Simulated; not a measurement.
# CsPbBr3 with two functionals, Pb → Ge

Take CsPbBr$_{3}$ in the cubic perovskite structure (space group Pm-3m, No. 221; a = 6.003 Å) as the base.

(Cell as relaxed with PBE.)

Levels (PAW): PBE (420 eV, without spin-orbit coupling); r2SCAN (500 eV, scalar-relativistic without spin-orbit coupling).

Each level relaxes its own structure.

```csv
base,PBE,r2SCAN
volume per atom,43.26 Å³,41.87 Å³
lattice parameter a,6.003 Å,5.938 Å
band gap,1.78 eV,2.03 eV
```

It is then changed as follows: every Pb is replaced by Ge; the structure is relaxed again.

```csv
quantity,PBE,r2SCAN
shortest interatomic distance,2.805 Å,?
band gap,0.76 eV,?
shift of the gap caused by the change,-1.02 eV,?
```

Q: What does r2SCAN give?

A: 
- shortest interatomic distance, r2SCAN: 2.772 Å
- band gap, r2SCAN: 0.71 eV
- shift of the gap caused by the change, r2SCAN: -1.32 eV

PBE's shortest interatomic distance lies 0.033 Å above r2SCAN's (1.2 %); PBE's band gap lies 0.044 eV above r2SCAN's; PBE's shift of the gap caused by the change lies 0.30 eV above r2SCAN's. Neither level is exact; r2SCAN is the comparison here, not a measurement.

Spin-orbit coupling, missing from the scalar runs, can matter with Pb. Whether these cells are dynamically stable was not tested. For CsGeBr3 in this form, whether it has been made was not checked. Many cubic perovskites are stable only at high temperature; tilts and polar distortions were not tested. This is not the structure that CsPbBr3 has at room temperature and ambient pressure.
